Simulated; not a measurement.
Start from MgSe in the rock salt structure (space group Fm-3m, No. 225; a = 5.450 Å). Axes: x, y, z lie along the cube axes.

Calculations: PBEsol, without spin-orbit coupling.

Strains are applied to the cell and any free atomic positions relax; under biaxial strain the out-of-plane vector relaxes too.

One change was made to it. Results:

The volume per atom rises by 0.53 Å³ (20.23 Å³ → 20.76 Å³); the band gap falls by 0.17 eV, from 1.78 eV to 1.61 eV; the energy grows by 5.4 meV/atom.

Q: Which change produced these results?
(A) isotropic strain +5.73 %
(B) uniaxial strain ε_zz = +1.47 %
(C) biaxial strain +1.79 %, plane normal [110], relaxed out of plane
(D) uniaxial strain ε_yy = +5.74 %

A: C, biaxial strain +1.79 %, plane normal [110], relaxed out of plane. For comparison, the band gap in the other runs: uniaxial strain ε_zz = +1.47 % gives 1.69 eV; isotropic strain +5.73 % gives 1.51 eV; uniaxial strain ε_yy = +5.74 % gives 1.48 eV.

A biaxial case was relaxed in a doubled cell and then solved in the primitive one. No phonon test of stability was made.
